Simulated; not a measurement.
## BAs, element substitutions

Base system: BAs in the zinc blende structure (space group F-43m, No. 216).

```xyz
2
Lattice="0.0000 2.3920 2.3920 2.3920 0.0000 2.3920 2.3920 2.3920 0.0000" Properties=species:S:1:pos:R:3 pbc="T T T"
As     1.1960     1.1960     1.1960
B      0.0000     0.0000     0.0000
```

Each row replaces one element on all its sites; cell and atoms are relaxed.

Level of theory: r2SCAN, PAW, 500 eV (spin-orbit coupling left out).

| change | band gap | lattice parameter a |
|---|---|---|
| base | 1.38 eV | 9.040 bohr |
| B → Ir | zero | … |
| B → Si | zero | … |
| As → Bi | … | … |

Task: Some entries are withheld; estimate them.

Result: 
- B → Ir, lattice parameter a: 10.332 bohr
- B → Si, lattice parameter a: 10.697 bohr
- As → Bi, band gap: 0.39 eV
- As → Bi, lattice parameter a: 10.376 bohr

With Bi present, leaving out spin-orbit coupling can change the band edges. Stability against distortions was not tested. As relaxed here, IrAs, SiAs and BiB are hypothetical phases, not in the database extracts checked. All final runs are without spin polarisation. An odd electron count without spin: SiAs.
